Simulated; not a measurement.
Start from BAs in the zinc blende structure (space group F-43m, No. 216; a = 4.732 Å).

Structures relaxed with LDA (plane waves to 420 eV, PAW, spin-orbit coupling left out).

Base:

Simulated powder pattern, Cu Kα1, λ = 1.54056 Å (kinematic, ideal powder, no thermal factors, no anomalous dispersion; the 14 strongest lines at most, above 2 %, up to 2θ = 90°):

```csv
2θ (°),I/Imax (%),hkl
32.75,100,(111)
38.00,40,(200)
54.83,40,(220)
65.35,40,(311)
68.65,9.5,(222)
81.25,6.2,(400)
```

The change: the cell is scaled by 0.9950 in all directions, atoms relaxed at fixed cell.

Task: Where do the lines fall after the change?

Result: 
Simulated powder pattern, Cu Kα1, λ = 1.54056 Å (kinematic, ideal powder, no thermal factors, no anomalous dispersion; the 14 strongest lines at most, above 2 %, up to 2θ = 90°):

| 2θ (°) | I/Imax (%) | hkl |
|---|---|---|
| 32.92 | 100 | (111) |
| 38.20 | 40 | (200) |
| 55.12 | 40 | (220) |
| 65.72 | 39 | (311) |
| 69.04 | 9.4 | (222) |
| 81.74 | 6.2 | (400) |

The indices refer to the base's conventional cell; one index is shown for lines that coincide.

The cells carry an imposed strain or load. Whether these cells are dynamically stable was not tested.

The program is a code for electronic structure.
